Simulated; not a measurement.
Start of a relaxation of (CdSe)12/(CdTe)4 zinc blende (001) superlattice on CdSe (CdSe held in this type, which need not be the stable form):

```xyz
32
Lattice="4.3817 0.0000 0.0000 0.0000 4.3817 0.0000 0.0000 0.0000 50.9491" Properties=species:S:1:pos:R:3 pbc="T T T"
Cd     0.0000     0.0000     0.0000
Se     2.1908     0.0000     1.5487
Cd     2.1908     2.1908     3.0974
Se     0.0000     2.1908     4.6461
Cd     0.0000     0.0000     6.1948
Se     2.1908     0.0000     7.7435
Cd     2.1908     2.1908     9.2922
Se     0.0000     2.1908    10.8409
Cd     0.0000     0.0000    12.3896
Se     2.1908     0.0000    13.9383
Cd     2.1908     2.1908    15.4870
Se     0.0000     2.1908    17.0357
Cd     0.0000     0.0000    18.5844
Se     2.1908     0.0000    20.1331
Cd     2.1908     2.1908    21.6819
Se     0.0000     2.1908    23.2306
Cd     0.0000     0.0000    24.7793
Se     2.1908     0.0000    26.3280
Cd     2.1908     2.1908    27.8767
Se     0.0000     2.1908    29.4254
Cd     0.0000     0.0000    30.9741
Se     2.1908     0.0000    32.5228
Cd     2.1908     2.1908    34.0715
Se     0.0000     2.1908    35.6202
Cd     0.0000     0.0000    37.1689
Te     2.1908     0.0000    38.8914
Cd     2.1908     2.1908    40.6139
Te     0.0000     2.1908    42.3365
Cd     0.0000     0.0000    44.0590
Te     2.1908     0.0000    45.7815
Cd     2.1908     2.1908    47.5040
Te     0.0000     2.1908    49.2266
```

The numbers are results of PBE (plane waves to 420 eV, PAW), not measurements. No spin–orbit coupling. Its k-point mesh 6×6×1, Fermi–Dirac width 0.01 eV.

Held fixed: cell quantities a, b, angles; free forces relaxed under 0.02 eV/Å.

Question: What does it relax into, and how much energy is released?

Answer: The energy falls by 0.068 eV, and the end has space group P-4m2, which the start had and the run cannot lower.

```xyz
32
Lattice="4.3817 0.0000 0.0000 0.0000 4.3817 0.0000 0.0000 0.0000 51.4897" Properties=species:S:1:pos:R:3 pbc="T T T"
Cd     0.0000     0.0000     0.1658
Se     2.1908     0.0000     1.7178
Cd     2.1908     2.1908     3.2707
Se     0.0000     2.1908     4.8172
Cd     0.0000     0.0000     6.3670
Se     2.1908     0.0000     7.9150
Cd     2.1908     2.1908     9.4659
Se     0.0000     2.1908    11.0159
Cd     0.0000     0.0000    12.5684
Se     2.1908     0.0000    14.1204
Cd     2.1908     2.1908    15.6741
Se     0.0000     2.1908    17.2276
Cd     0.0000     0.0000    18.7816
Se     2.1908     0.0000    20.3357
Cd     2.1908     2.1908    21.8892
Se     0.0000     2.1908    23.4428
Cd     0.0000     0.0000    24.9949
Se     2.1908     0.0000    26.5473
Cd     2.1908     2.1908    28.0974
Se     0.0000     2.1908    29.6482
Cd     0.0000     0.0000    31.1962
Se     2.1908     0.0000    32.7461
Cd     2.1908     2.1908    34.2926
Se     0.0000     2.1908    35.8455
Cd     0.0000     0.0000    37.3975
Te     2.1908     0.0000    39.1806
Cd     2.1908     2.1908    40.9590
Te     0.0000     2.1908    42.7430
Cd     0.0000     0.0000    44.5265
Te     2.1908     0.0000    46.3099
Cd     2.1908     2.1908    48.0939
Te     0.0000     2.1908    49.8723
```
